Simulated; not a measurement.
Starting structure for CH4 on monolayer 1H MoS2, one in a 3x3 cell, started at the site 'hollow S-S-S'.

Host crystal: monolayer 1H MoS2, with a band gap (PBE, scalar-relativistic without spin-orbit coupling).

```xyz
32
Lattice="9.5540 0.0000 0.0000 -4.7770 8.2740 0.0000 0.0000 0.0000 22.5000" Properties=species:S:1:pos:R:3 pbc="T T T"
Mo     0.0000     1.8387    11.2500
Mo    -1.5923     4.5967    11.2500
Mo    -3.1847     7.3546    11.2500
Mo     3.1847     1.8387    11.2500
Mo     1.5923     4.5967    11.2500
Mo     0.0000     7.3546    11.2500
Mo     6.3693     1.8387    11.2500
Mo     4.7770     4.5967    11.2500
Mo     3.1847     7.3546    11.2500
S      1.5923     0.9193    12.8127
S      0.0000     3.6773    12.8127
S     -1.5923     6.4353    12.8127
S      4.7770     0.9193    12.8127
S      3.1847     3.6773    12.8127
S      1.5923     6.4353    12.8127
S      7.9616     0.9193    12.8127
S      6.3693     3.6773    12.8127
S      4.7770     6.4353    12.8127
S      1.5923     0.9193     9.6873
S      0.0000     3.6773     9.6873
S     -1.5923     6.4353     9.6873
S      4.7770     0.9193     9.6873
S      3.1847     3.6773     9.6873
S      1.5923     6.4353     9.6873
S      7.9616     0.9193     9.6873
S      6.3693     3.6773     9.6873
S      4.7770     6.4353     9.6873
C      0.0000     0.0000    14.9127
H      1.0300     0.0000    14.5527
H     -0.5150     0.8920    14.5527
H     -0.5150    -0.8920    14.5527
H      0.0000     0.0000    16.0027
```

Method: PBE with D3(BJ) dispersion (plane waves to 420 eV, PAW).

Set-up: 32 atoms; mesh 2x2x1; 0.01 eV smearing; dipole correction on; 1 atoms held, the rest relaxed; no symmetry held; no spin, no spin-orbit, no U. Held atoms (counted from 1): 5.

Q: Which atoms move most when this structure relaxes, how far, and what energy is gained?

A: the energy falls by 1.28 eV. At the end no host atom lies within bonding distance. In D3-corrected PBE it is, or lies within 0.03 eV of, the lowest of the starts that converged. Moves over a fifth of the largest (Å, atoms counted from 1):

```csv
atom,Δx,Δy,Δz
H29,-0.07,-0.38,1.18
H30,0.36,0.13,1.18
H31,-0.30,0.25,1.18
C28,0.00,0.00,1.19
H32,0.00,0.00,1.19
```

Path of the relaxation:

```json
[
 {"step": "1", "E − E_final (eV)": "1.284", "largest force component (eV/Å)": "1.635"},
 {"step": "2", "E − E_final (eV)": "0.602", "largest force component (eV/Å)": "0.334"},
 {"step": "4", "E − E_final (eV)": "0.142", "largest force component (eV/Å)": "0.199"},
 {"step": "5", "E − E_final (eV)": "0.058", "largest force component (eV/Å)": "0.065"},
 {"step": "6", "E − E_final (eV)": "0.016", "largest force component (eV/Å)": "0.045"},
 {"step": "7", "E − E_final (eV)": "0.002", "largest force component (eV/Å)": "0.037"},
 {"step": "10", "E − E_final (eV)": "0.000", "largest force component (eV/Å)": "0.031"},
 {"step": "11", "E − E_final (eV)": "0.000", "largest force component (eV/Å)": "0.016"}
]
```
